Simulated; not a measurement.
## Y on the Zn site in spinel ZnGa2O4

These are PBE, PAW (plane waves to 420 eV) values and carry that method's errors. Cell: 56 sites, 1×1×1; final energies on a 2×2×2 Γ-centred mesh. Site at the start: the Zn site. Charged cells carry a point-charge image correction with potential alignment at far atoms. Dielectric constants: PBE linear response of the host. Finite-size and sampling errors can reach tenths of an eV here.  Spin–orbit coupling is left out. Each state is the lowest found from its start.

| charge | moment (μB) | point group | largest move off a lattice site (Å) | image correction with alignment (eV) |
|---|---|---|---|---|
| +1 | not spin-polarised | Td | 0.11 | 0.52 |
| 0* | quenched | Td | 0.11 | – |
| −1* | not spin-polarised | – | 0.11 | – |

* At this level the carrier isn't localised at the defect: at charge 0 electrons occupy the conduction band; at charge −1 electrons occupy the conduction band. Such a state is shallow or no state of the defect, and this cell gives it no level.

Point groups are those of the whole cell at tolerances of 0.03 and 0.1 Å ("near" where only the looser one holds); none is given for unsettled states.

Starting moments that weren't kept: charge 0 began with 1 μB and ended with 0.0.

Flagged in the runs: a doubtful potential alignment, a host whose relaxation on this sampling wasn't shown to rest.

All states together cost roughly 40 core-minutes.
